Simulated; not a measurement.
Terminations of the (0001) surface of wurtzite CdS (Cd plane on top), measured from the surface '2x2 with 2 H on 4 top atoms'. Atoms come from or go to: Al: fcc Al, Cd: hcp Cd, F: ½ F2(g), H: ½ H2(g), In: tetragonal indium, Mg: hcp Mg, N: ½ N2(g), S: ⅛ S8(g). ΔE is the energy of forming the row's surface from that one (negative: more stable at these reservoirs); the vacuum level's shift is aligned on the shared bottom. No zero-point or thermal terms. These are constructed structures in small cells; real faces may alloy, dewet or reconstruct in larger ones, and not all known structures of the face are among them. Slabs of about 14 Å with all that they carry, Fermi-Dirac smearing of 0.025 eV. Bottom of the slabs: H caps. Relaxed from the named starts with such symmetry as they have, on meshes of like density; energies extrapolated to zero smearing; no spin-orbit coupling, no U. Spin-polarised runs, if any, are marked in brackets, and their order is one that fits the cell; the others ran without spin. A dash marks a value that is undefined for that row (no clear gap, or no work function of a gapped slab) or was not read reliably on its mesh.

Method: PBE (plane waves to 420 eV, PAW).

```json
[
 {"surface": "F on every top atom", "atoms added per 1x1": "+1 F, -0.5 H", "ΔE per 1x1 (eV)": "[?]", "slab gap (eV)": "–", "shift of the vacuum level (eV)": "3.66", "work function (eV)": "10.36"},
 {"surface": "2x2 In adatom at H3 [spin, 0.8 μB a cell]", "atoms added per 1x1": "-0.5 H, +0.25 In", "ΔE per 1x1 (eV)": "0.22", "slab gap (eV)": "–", "shift of the vacuum level (eV)": "-1.62", "work function (eV)": "3.73"},
 {"surface": "2x2 with 2 NH2 on 4 top atoms", "atoms added per 1x1": "+0.5 H, +0.5 N", "ΔE per 1x1 (eV)": "-0.30", "slab gap (eV)": "0.58", "shift of the vacuum level (eV)": "-0.06", "work function (eV)": "–"},
 {"surface": "2x2 Al adatom at T4 [spin, 0.9 μB a cell]", "atoms added per 1x1": "+0.25 Al, -0.5 H", "ΔE per 1x1 (eV)": "0.36", "slab gap (eV)": "–", "shift of the vacuum level (eV)": "-1.10", "work function (eV)": "–"},
 {"surface": "2x2 Cd adatom at T4 (1 Cd–S bonds broke)", "atoms added per 1x1": "+0.25 Cd, -0.5 H", "ΔE per 1x1 (eV)": "0.30", "slab gap (eV)": "–", "shift of the vacuum level (eV)": "-1.52", "work function (eV)": "–"},
 {"surface": "2x2 S adatom at H3", "atoms added per 1x1": "-0.5 H, +0.25 S", "ΔE per 1x1 (eV)": "-0.31", "slab gap (eV)": "1.04", "shift of the vacuum level (eV)": "-0.63", "work function (eV)": "–"},
 {"surface": "2x2 Mg adatom at T4", "atoms added per 1x1": "-0.5 H, +0.25 Mg", "ΔE per 1x1 (eV)": "0.35", "slab gap (eV)": "–", "shift of the vacuum level (eV)": "-1.47", "work function (eV)": "–"},
 {"surface": "2x2 Al adatom at H3 [spin, 1.0 μB a cell]", "atoms added per 1x1": "+0.25 Al, -0.5 H", "ΔE per 1x1 (eV)": "0.39", "slab gap (eV)": "–", "shift of the vacuum level (eV)": "-1.40", "work function (eV)": "–"},
 {"surface": "NH2 on every top atom (like top atoms buckled by 0.4 Å)", "atoms added per 1x1": "+1.5 H, +1 N", "ΔE per 1x1 (eV)": "0.04", "slab gap (eV)": "–", "shift of the vacuum level (eV)": "-2.49", "work function (eV)": "3.76"},
 {"surface": "2x2 Cd vacancy", "atoms added per 1x1": "-0.25 Cd, -0.5 H", "ΔE per 1x1 (eV)": "[?]", "slab gap (eV)": "1.47", "shift of the vacuum level (eV)": "-1.18", "work function (eV)": "–"},
 {"surface": "2x2 In adatom at T4 (1 Cd–In, 1 In–S bonds broke) [spin, 0.5 μB a cell]", "atoms added per 1x1": "-0.5 H, +0.25 In", "ΔE per 1x1 (eV)": "0.20", "slab gap (eV)": "–", "shift of the vacuum level (eV)": "-1.50", "work function (eV)": "3.47"},
 {"surface": "2x2 Cd adatom at H3 (3 Cd–S bonds broke)", "atoms added per 1x1": "+0.25 Cd, -0.5 H", "ΔE per 1x1 (eV)": "0.15", "slab gap (eV)": "0.66", "shift of the vacuum level (eV)": "-1.04", "work function (eV)": "–"}
]
```

Problem. Complete the blanks.

Solution. 
- F on every top atom, ΔE per 1x1 (eV): -1.69
- 2x2 Cd vacancy, ΔE per 1x1 (eV): -0.15
